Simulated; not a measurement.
**Si on the 1x1 (111) surface of fcc Ni, ferromagnetic, one in a 2x2 cell, started at the site 'bridge Ni-Ni (span 2.5 Å)'**

Method: PBE (plane waves to 420 eV, PAW).

Set-up: 17 atoms, 6.0 Å thick at the start under the adsorbate (thin: gaps and levels are the slab's own); mesh 7x7x1; 0.1 eV smearing; dipole correction on; 8 atoms held, the rest relaxed; held to the start's symmetry, so lower structures may exist; spin-polarised, no spin-orbit, no U, no dispersion correction. At the end it is bonded to 3 Ni. In PBE it is, or lies within 0.03 eV of, the lowest of the starts that converged.

```json
{
  "adsorption_energy_against_bulk_silicon_per_atom": "-0.55 eV",
  "work_function_of_the_top_face": "4.81 eV",
  "change_of_the_work_function": "-0.26 eV",
  "change_of_the_step_from_the_bottom_to_the_top_vacuum_level_against_the_clean_slab": "-0.25 eV",
  "energy_released_by_relaxation": "0.65 eV",
  "height of the binding atom over the mean of the host atoms within 0.3 Å of the top one": "1.660 Å",
  "magnetic_moment_of_the_cell": "8.79 μB",
  "nearest_host_atoms_of_the_binding_atom": "Ni at 2.22 Å, Ni at 2.22 Å, Ni at 2.22 Å",
  "largest_move_of_a_host_atom": "0.08 Å",
  "note": "in the relaxation the adsorbate left its starting site by 0.7 Å"
}
```

A negative adsorption energy means that the adsorbate is more stable on the surface than in its reference.
